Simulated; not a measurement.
Band offsets of BaHfO3 against SrZrO3

Offsets in eV, BaHfO3 less SrZrO3, by the potential line-up in superlattices of n layers of SrZrO3 and m of BaHfO3; unequal periods and cells without a usable line-up are left out; lattices are PBE's; HSE06 edges stand on the PBE line-up; where a layer carries a field, the mean of both interfaces. Materials are held in the type named, stable or not. Perovskites are cubic and untilted by symmetry.

Methods: PBE (plane waves to 420 eV, PAW); HSE06 (plane waves to 420 eV, PAW). Geometries and values that name no level are of the first. No spin–orbit coupling; PBE gaps are too small against experiment. HSE06 ran on meshes of its own (5×5×5); its edges and gaps are taken over the mesh and over extra points off it, mostly where PBE has its edges.

```csv
type and plane,in-plane lattice,n/m,interfaces,ΔEv PBE,ΔEc PBE,ΔEv HSE06,ΔEc HSE06
(1) cubic perovskite (001),BaHfO3,4/4,left-cation,-0.15,–,-0.18,+0.20
(2) cubic perovskite (001),BaHfO3,4/4,plain,-0.16,–,-0.19,+0.20
(3) cubic perovskite (001),KTaO3,4/4,left-cation,-0.16,–,-0.19,+0.05
(4) cubic perovskite (001),KTaO3,4/4,plain,-0.17,–,-0.20,+0.04
(5) cubic perovskite (001),SrZrO3,4/4,left-cation,-0.14,–,-0.17,+0.14
(6) cubic perovskite (001),SrZrO3,4/4,plain,-0.14,–,-0.17,+0.14
```
